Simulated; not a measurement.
Abridged output:

```
Relaxation: its limit of steps is 50 (relax.max_steps)
Pseudopotential: Si, paw, valence charge 4
Pseudopotential: O, paw, valence charge 6
Crystal: 9 atoms, lattice volume = 131.519 Å³
Basis set: ecut = 420 eV, 2581 PW (Γ), exchange–correlation on 72×72×80 points (8 copies of the dense FFT grid, shifted against one another)
Bands: 33, of which v1, the nominal top of the filled ones, is band 24 counted from 1 (23 counted from 0)
Symmetry: 6 space group operations
k-points: 50 of 384 (time reversal used)
Functional: x = pbe(κ = 0.804, μ = 0.2195149727645171), c = pbe(β = 0.06672455060314922)
SCF iter   1: F=—  HF=-5321.725764 eV  |F-HF|=—  |Δ(HF+E_count)|=         —  Δρ=1.77e-3  dr2=2.49e-3  ethr=1.77e-3  ⟨swp⟩=6.6  Hψ=8993  notcnv=0  defer=50
SCF iter   2: F=—  HF=-5321.727617 eV  |F-HF|=—  |Δ(HF+E_count)|=   1.85e-3  Δρ=6.10e-4  dr2=2.48e-4  ethr=5.19e-6  ⟨swp⟩=2.2  Hψ=3151  notcnv=0  defer=90
SCF 1 converged in 7 iterations: F = -5321.728274 eV  dr2 = 1.72e-10
relax step   1: F+E_penalty+E_count = -5321.72827439 eV  Δ(F+E_penalty+E_count) = +0.000e0 eV  max|allowed force component| = 6.506e-1 eV/Å  Δτ_max = 0.0000 Å  (7 SCF iters, accepted)
Crystal: 9 atoms, lattice volume = 131.519 Å³
SCF iter   1: F=—  HF=-5321.841728 eV  |F-HF|=—  |Δ(HF+E_count)|=         —  Δρ=5.58e-3  dr2=2.30e-2  ethr=4.67e-5  ⟨swp⟩=2.1  Hψ=6368  notcnv=0  defer=113
SCF iter   2: F=—  HF=-5321.836587 eV  |F-HF|=—  |Δ(HF+E_count)|=   5.14e-3  Δρ=2.69e-3  dr2=5.51e-3  ethr=4.67e-5  ⟨swp⟩=2.2  Hψ=2634  notcnv=0  defer=113
SCF 2 converged in 8 iterations: F = -5321.835640 eV  dr2 = 3.11e-11
relax step   2: F+E_penalty+E_count = -5321.83564048 eV  Δ(F+E_penalty+E_count) = -1.074e-1 eV  max|allowed force component| = 4.640e-1 eV/Å  Δτ_max = 0.0328 Å  (8 SCF iters, accepted)
Crystal: 9 atoms, lattice volume = 131.519 Å³
SCF iter   1: F=—  HF=-5322.018120 eV  |F-HF|=—  |Δ(HF+E_count)|=         —  Δρ=1.66e-2  dr2=2.47e-1  ethr=5.01e-4  ⟨swp⟩=1.0  Hψ=7988  notcnv=0  defer=98
SCF iter   2: F=—  HF=-5321.946926 eV  |F-HF|=—  |Δ(HF+E_count)|=   7.12e-2  Δρ=7.44e-3  dr2=5.08e-2  ethr=5.01e-4  ⟨swp⟩=3.5  Hψ=3038  notcnv=0  defer=98
SCF 3 converged in 8 iterations: F = -5321.932606 eV  dr2 = 7.32e-11
relax step   3: F+E_penalty+E_count = -5321.93260644 eV  Δ(F+E_penalty+E_count) = -9.697e-2 eV  max|allowed force component| = 1.112e0 eV/Å  Δτ_max = 0.1047 Å  (8 SCF iters, accepted)
Crystal: 9 atoms, lattice volume = 131.519 Å³
[...]
  atom   1  Si     0.00029669     0.00051387    -0.00000000
  atom   2  Si    -0.00059337    -0.00000000    -0.00000000
  atom   3  Si     0.00029669    -0.00051387     0.00000000
  atom   4  O      0.00392550     0.00180577     0.00032783
  atom   5  O     -0.00352660     0.00249670     0.00032783
  atom   6  O     -0.00039891     0.00430247    -0.00032783
  atom   7  O     -0.00352660    -0.00249670    -0.00032783
  atom   8  O      0.00392550    -0.00180577    -0.00032783
  atom   9  O     -0.00039891    -0.00430247     0.00032783
--- Stress (GPa, compression-positive) ---
       -5.191847       0.000000      -0.000000
        0.000000      -5.191847       0.000000
       -0.000000       0.000000      -5.721331
  P = ⅓ Tr σ = -5.3683 GPa (-53.683 kbar)
--- Relaxed structure (7 steps of the walk, 7 accepted, 0 SCFs on fresh bases) ---
  atoms:
    - { symbol: Si, position: [0.5000548332876371, 0.5000548332876371, 7.940051899579173e-19] }
    - { symbol: Si, position: [0.4999451667123629, 8.067425364426362e-20, 0.6666666666666666] }
    - { symbol: Si, position: [2.7755575615628914e-17, 0.49994516671236294, 0.3333333333333333] }
    - { symbol: O, position: [0.4224980416895332, 0.2113811307665611, 0.8332207679551037] }
    - { symbol: O, position: [0.7886188692334389, 0.21111691092297222, 0.4998874346217705] }
    - { symbol: O, position: [0.21138113076656107, 0.4224980416895332, 0.1667792320448962] }
    - { symbol: O, position: [0.5775019583104668, 0.7888830890770281, 0.8334458987115628] }
    - { symbol: O, position: [0.2111169109229721, 0.7886188692334388, 0.5001125653782295] }
    - { symbol: O, position: [0.7888830890770278, 0.5775019583104667, 0.16655410128843712] }
```

Task: What was computed, and what are the main results?

Result: SiO2, 9 atoms in the cell, with PBE (PAW, no SOC). The last SCF converged to F = -5322.098750 eV, or -591.3443 eV per atom, at a pressure of -5.37 GPa. The total energy compares only with runs of the same code, potentials and settings.

The cells carry an imposed strain or load. No phonon test of stability was made. Under isotropic strain +3.00 % atoms moved by over 0.3 Å (layers or molecules slid or turned), so the response is not a plain elastic one. The cell was made from SiO2 (space group P3_221, No. 154) by this change: isotropic strain +3.00 %.

Keys are those of the program.
